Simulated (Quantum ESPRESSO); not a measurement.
## Worked example: self-consistent single point of LaMg14Al (Amm2, 16 atoms in the cell) in Quantum ESPRESSO

Computed with PBEsol, SSSP 1.1.2 efficiency (PBE) pseudopotentials (plane waves; Quantum ESPRESSO).

Input as run:

```fortran
&control
 calculation = 'scf',
 prefix = 'scf',
 outdir = './work',
 pseudo_dir = './',
 verbosity = 'high',
 tprnfor = .true.,
 tstress = .true.,
/
&system
 ibrav = 0,
 nat = 16,
 ntyp = 3,
 ecutwfc = 50,
 ecutrho = 400,
 occupations = 'smearing',
 smearing = 'gaussian',
 degauss = 0.0036749,
 input_dft = 'pbesol',
/
&electrons
 conv_thr = 1.0e-11,
 mixing_beta = 0.3,
/
ATOMIC_SPECIES
La   138.9055  La.GGA-PBE-paw-v1.0.UPF
Mg    24.3050  Mg.pbe-n-kjpaw_psl.0.3.0.UPF
Al    26.9815  Al.pbe-n-kjpaw_psl.1.0.0.UPF
CELL_PARAMETERS angstrom
  10.338240000     0.000000000     0.000000000
   0.000000000     3.214590000     5.726870000
   0.000000000    -3.214590000     5.726870000
ATOMIC_POSITIONS crystal
La    0.500000000    0.672580000    0.672580000
Mg    0.000000000    0.168370000    0.168370000
Mg    0.000000000    0.666650000    0.666650000
Mg    0.500000000    0.166210000    0.682150000
Mg    0.500000000    0.682150000    0.166210000
Mg    0.000000000    0.170200000    0.663200000
Mg    0.000000000    0.663200000    0.170200000
Mg    0.243890000    0.325970000    0.837150000
Mg    0.756110000    0.837150000    0.325970000
Mg    0.756110000    0.325970000    0.837150000
Mg    0.243890000    0.837150000    0.325970000
Mg    0.263740000    0.329150000    0.329150000
Mg    0.736260000    0.329150000    0.329150000
Mg    0.238740000    0.836420000    0.836420000
Mg    0.761260000    0.836420000    0.836420000
Al    0.500000000    0.153240000    0.153240000
K_POINTS automatic
3 4 4  1 1 1
```

Output (repeated stretches shortened):

```
     file Mg.pbe-n-kjpaw_psl.0.3.0.UPF: wavefunction(s)  3S renormalized
     file Al.pbe-n-kjpaw_psl.1.0.0.UPF: wavefunction(s)  3S 3P renormalized

     Message from routine setup:
     using ibrav=0 with symmetry is DISCOURAGED, use correct ibrav instead
     G-vector sticks info
     --------------------
     sticks:   dense  smooth     PW     G-vecs:    dense   smooth      PW
     Sum        7719    3849   1083               347131   122617   18269

     bravais-lattice index     =            0
     lattice parameter (alat)  =      19.5364  a.u.
     unit-cell volume          =    2568.7162 (a.u.)^3
     number of atoms/cell      =           16
     number of atomic types    =            3
     number of electrons       =        42.00
     number of Kohn-Sham states=           25
     kinetic-energy cutoff     =      50.0000  Ry
     charge density cutoff     =     400.0000  Ry
     scf convergence threshold =      1.0E-11
     mixing beta               =       0.3000
     number of iterations used =            8  plain     mixing
     Exchange-correlation= PBESOL
                           (   1   4  10   8   0   0   0)

     crystal axes: (cart. coord. in units of alat)
               a(1) = (   1.000000   0.000000   0.000000 )
               a(2) = (   0.000000   0.310942   0.553950 )
               a(3) = (   0.000000  -0.310942   0.553950 )

     reciprocal axes: (cart. coord. in units 2 pi/alat)
               b(1) = (  1.000000  0.000000 -0.000000 )
               b(2) = ( -0.000000  1.608018  0.902608 )
               b(3) = (  0.000000 -1.608018  0.902608 )

     ./La.GGA-PBE-paw-v1.0.UPF
     Pseudo is Projector augmented-wave + core cor, Zval = 11.0
     Shape of augmentation charge: BESSEL
     Using radial grid of 1101 points,  8 beta functions with:
     Q(r) pseudized with 0 coefficients

     ./Mg.pbe-n-kjpaw_psl.0.3.0.UPF
     Pseudo is Projector augmented-wave + core cor, Zval =  2.0
   [... lines left out ...]
                       cart. coord. in units 2pi/alat
        k(    1) = (   0.1666667   0.0000000   0.2256521), wk =   0.1666667
        k(    2) = (   0.1666667  -0.4020046   0.4513041), wk =   0.3333333
        k(    3) = (   0.1666667   0.8040092  -0.2256521), wk =   0.3333333
        k(    4) = (   0.1666667   0.4020046   0.0000000), wk =   0.1666667
        k(    5) = (   0.1666667   0.0000000   0.6769562), wk =   0.1666667
        k(    6) = (   0.1666667   1.2060138   0.0000000), wk =   0.1666667
        k(    7) = (  -0.5000000   0.0000000   0.2256521), wk =   0.0833333
        k(    8) = (  -0.5000000  -0.4020046   0.4513041), wk =   0.1666667
        k(    9) = (  -0.5000000   0.8040092  -0.2256521), wk =   0.1666667
        k(   10) = (  -0.5000000   0.4020046   0.0000000), wk =   0.0833333
        k(   11) = (  -0.5000000   0.0000000   0.6769562), wk =   0.0833333
        k(   12) = (  -0.5000000   1.2060138   0.0000000), wk =   0.0833333

     Dense  grid:   347131 G-vectors     FFT dimensions: ( 125,  80,  80)

     Smooth grid:   122617 G-vectors     FFT dimensions: (  90,  60,  60)

     Initial potential from superposition of free atoms

     starting charge      41.9762, renormalised to      42.0000
     Self-consistent Calculation

     iteration #  1     ecut=    50.00 Ry     beta= 0.30
     Davidson diagonalization with overlap

---- Real-time Memory Report at c_bands before calling an iterative solver
          3120 MiB given to the printing process from OS
           291 MiB allocation reported by mallinfo(arena+hblkhd)
------------------
     ethr =  1.00E-02,  avg # of iterations =  2.0

     total energy              =    -947.32033031 Ry
     estimated scf accuracy    <       3.40801139 Ry

     iteration #  2     ecut=    50.00 Ry     beta= 0.30
     Davidson diagonalization with overlap

---- Real-time Memory Report at c_bands before calling an iterative solver
          3276 MiB given to the printing process from OS
           343 MiB allocation reported by mallinfo(arena+hblkhd)
------------------
     ethr =  8.11E-03,  avg # of iterations =  6.2

     total energy              =    -948.29570870 Ry
     estimated scf accuracy    <       8.71449909 Ry

     iteration #  3     ecut=    50.00 Ry     beta= 0.30
   [... lines left out ...]
------------------
     ethr =  8.11E-03,  avg # of iterations =  2.0

     total energy              =    -948.65940784 Ry
     estimated scf accuracy    <       0.95266128 Ry

   [... 24 blocks of this kind left out ...]

     iteration # 28     ecut=    50.00 Ry     beta= 0.30
     Davidson diagonalization with overlap

---- Real-time Memory Report at c_bands before calling an iterative solver
          3315 MiB given to the printing process from OS
           374 MiB allocation reported by mallinfo(arena+hblkhd)
------------------
     ethr =  1.00E-13,  avg # of iterations =  2.5

     total energy              =    -948.81689680 Ry
     estimated scf accuracy    <          1.1E-11 Ry

     iteration # 29     ecut=    50.00 Ry     beta= 0.30
     Davidson diagonalization with overlap

---- Real-time Memory Report at c_bands before calling an iterative solver
          3315 MiB given to the printing process from OS
           374 MiB allocation reported by mallinfo(arena+hblkhd)
------------------
     ethr =  1.00E-13,  avg # of iterations =  1.9
     End of self-consistent calculation

          k = 0.1667 0.0000 0.2257 ( 15327 PWs)   bands (ev):

   -28.1382 -11.9811 -11.9206 -11.9086  -2.4381  -1.5263  -0.5847   0.6783
     1.4650   1.7792   1.9506   2.0394   2.4306   2.4864   2.6124   2.9174
     3.1017   3.1944   3.3269   3.4966   3.6711   3.8135   4.0029   4.1896
     4.2975

     occupation numbers
     1.0000   1.0000   1.0000   1.0000   1.0000   1.0000   1.0000   1.0000
     1.0000   1.0000   1.0000   1.0000   1.0000   1.0000   1.0000   1.0000
     1.0000   1.0000   1.0000   1.0000   1.0000   1.0000   1.0000   0.9964
     0.3585

          k = 0.1667-0.4020 0.4513 ( 15341 PWs)   bands (ev):

   -28.1381 -11.9806 -11.9243 -11.9145  -1.9940  -1.1337  -0.3619   0.0646
     0.3186   0.7701   1.3663   1.6403   1.9562   2.3616   2.4631   3.0288
     3.3637   3.5138   3.7744   3.9645   4.1604   4.4251   4.7568   4.8184
     4.9807

     occupation numbers
     1.0000   1.0000   1.0000   1.0000   1.0000   1.0000   1.0000   1.0000
     1.0000   1.0000   1.0000   1.0000   1.0000   1.0000   1.0000   1.0000
     1.0000   1.0000   1.0000   1.0000   0.9998   0.0000   0.0000   0.0000
     0.0000

   [... 10 blocks of this kind left out ...]

     the Fermi energy is     4.2847 ev

!    total energy              =    -948.81689680 Ry
     estimated scf accuracy    <          4.6E-13 Ry
     smearing contrib. (-TS)   =      -0.00083384 Ry
     internal energy E=F+TS    =    -948.81606295 Ry

     The total energy is F=E-TS. E is the sum of the following terms:
     one-electron contribution =     -17.51406826 Ry
     hartree contribution      =      23.88424687 Ry
     xc contribution           =     -33.24754149 Ry
     ewald contribution        =     -70.34062055 Ry
     one-center paw contrib.   =    -851.59807953 Ry
      -> PAW hartree energy AE =      47.54994279 Ry
      -> PAW hartree energy PS =     -47.55638234 Ry
      -> PAW xc energy AE      =    -878.76774996 Ry
      -> PAW xc energy PS      =      27.17610998 Ry
      -> total E_H with PAW    =      23.87780732 Ry
      -> total E_XC with PAW   =    -884.83918147 Ry

   [... lines left out ...]
     atom    4 type  2   force =     0.00000000    0.00080847    0.00053392
     atom    5 type  2   force =     0.00000000   -0.00080847    0.00053392
     atom    6 type  2   force =     0.00000000    0.00278357    0.00039942
     atom    7 type  2   force =     0.00000000   -0.00278357    0.00039942
     atom    8 type  2   force =     0.00124170    0.00453827    0.00045036
     atom    9 type  2   force =    -0.00124170   -0.00453827    0.00045036
     atom   10 type  2   force =    -0.00124170    0.00453827    0.00045036
     atom   11 type  2   force =     0.00124170   -0.00453827    0.00045036
     atom   12 type  2   force =     0.00235187    0.00000000   -0.00072144
     atom   13 type  2   force =    -0.00235187   -0.00000000   -0.00072144
     atom   14 type  2   force =     0.00408711    0.00000000   -0.00359988
     atom   15 type  2   force =    -0.00408711    0.00000000   -0.00359988
     atom   16 type  3   force =     0.00000000    0.00000000    0.00321552

     Total force =     0.013939     Total SCF correction =     0.000001

          total   stress  (Ry/bohr**3)                   (kbar)     P=       -7.90
  -0.00004689   0.00000000   0.00000000           -6.90        0.00        0.00
   0.00000000  -0.00004168   0.00000000            0.00       -6.13        0.00
   0.00000000   0.00000000  -0.00007256            0.00        0.00      -10.67

   JOB DONE.
```

The run converged in 29 iterations.

The starting cell comes from a database of computed structures (which also holds hypothetical and non-ambient phases and stackings), without a prior relaxation at this level.

Cost on one core of a shared machine: roughly 10 min.
